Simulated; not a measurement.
Surface energy of the (21-31) surface of hcp Sc in its 1x1 cell, outermost plane spacing 0.18 Å in the ideal cut, worked from total energies, which count from the potentials' own zero.

Calculation: PBE (plane waves to 420 eV, PAW).

Set-up: 20 atoms, 9.7 Å thick at the start (thin: gaps and levels are the slab's own); mesh 7x5x1; 0.1 eV smearing; dipole correction on; all atoms relaxed; held to the start's symmetry, so lower structures may exist; no spin, no spin-orbit, no U.

```json
[
 {"quantity": "slab, Sc20", "value": "-42708.5777 eV"},
 {"quantity": "bulk cell, Sc2, on the slab's in-plane mesh", "value": "-4271.6210 eV"},
 {"quantity": "area of one face", "value": "46.362 Å²"}
]
```

Problem. What surface energy follows, as the mean over the slab's two faces?

Solution. the slab holds N = 10 bulk cells, so E(slab) − N·E(bulk) = 7.632 eV. Divided by 2A = 92.72 Å² this is 82.3 meV/Å², and with 1 eV/Å² = 16.02 J/m², γ = 1.32 J/m².
